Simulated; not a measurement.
Time series of an NVE run of composition Si2Mo, cell Si32Mo16, first heated far above this temperature, then brought to it, at a temperature that wasn't checked against the liquidus, so perhaps supercooled [in the run: it was liquid; density 5.01 g/cm³]. Method: PBE (plane waves, PAW). Free energies are counted from the first row's. On the run's last frame a denser k-mesh moved the forces by 0.082 eV/Å rms, the static pressure by 0.07 GPa and the free energy by 0 meV/atom, which is about how far such values are converged.

| t (fs) | F − F0 (eV) | E_kin (eV) | P (GPa) |
|---|---|---|---|
| 0.0 | 0.000 | 16.654 | 1.71 |
| 240.0 | 4.846 | 11.821 | 2.46 |
| 480.0 | 2.460 | 14.198 | 2.13 |
| 720.0 | 3.519 | 13.140 | -2.02 |
| 960.0 | 1.065 | 15.592 | 0.64 |
| 1200.0 | 3.228 | 13.429 | -0.66 |
| 1440.0 | 2.409 | 14.248 | -0.50 |
| 1680.0 | 4.693 | 11.966 | 2.04 |
| 1920.0 | 2.636 | 14.021 | 1.05 |
| 2160.0 | 2.948 | 13.707 | 0.49 |
| 2400.0 | 3.473 | 13.184 | 1.52 |
| 2640.0 | 4.144 | 12.524 | 3.03 |
| 2880.0 | 3.445 | 13.215 | -0.31 |
| 3120.0 | 2.221 | 14.434 | -0.20 |
| 3360.0 | 2.183 | 14.472 | 0.12 |
| 3600.0 | 2.195 | 14.466 | 2.79 |
| 3840.0 | 0.787 | 15.873 | -3.01 |
| 4080.0 | 1.322 | 15.336 | 0.11 |
| 4320.0 | 3.645 | 13.014 | 1.77 |
| 4560.0 | 1.349 | 15.310 | -1.56 |
| 4800.0 | 3.175 | 13.489 | 0.18 |
| 5040.0 | 2.610 | 14.053 | -0.21 |
| 5280.0 | 5.101 | 11.567 | 2.98 |
| 5520.0 | 4.606 | 12.057 | 0.93 |
| 5760.0 | 3.562 | 13.100 | -0.14 |
| 6000.0 | 2.416 | 14.241 | 0.60 |
| 6240.0 | 2.482 | 14.174 | 1.15 |
| 6480.0 | 2.473 | 14.189 | -1.83 |
| 6720.0 | 2.897 | 13.760 | -1.61 |
| 6960.0 | 4.245 | 12.423 | 0.34 |
| 7200.0 | 3.382 | 13.281 | 0.47 |
| 7440.0 | 1.872 | 14.792 | -1.04 |
| 7680.0 | 3.100 | 13.561 | -0.56 |
| 7920.0 | 2.355 | 14.307 | 0.22 |
| 8160.0 | 2.293 | 14.370 | 1.09 |

### Question
Estimate the mean temperature and pressure of the run and judge its energy conservation.

### Answer
With 3N − 3 = 141 degrees of freedom, T = 2⟨E_kin⟩/((3N − 3)k_B) = 2243 ± 17 K over all steps; mean pressure 0.24 ± 0.18 GPa; F + E_kin drifts by 0.01 meV/atom per ps, negligible against the kinetic energy.
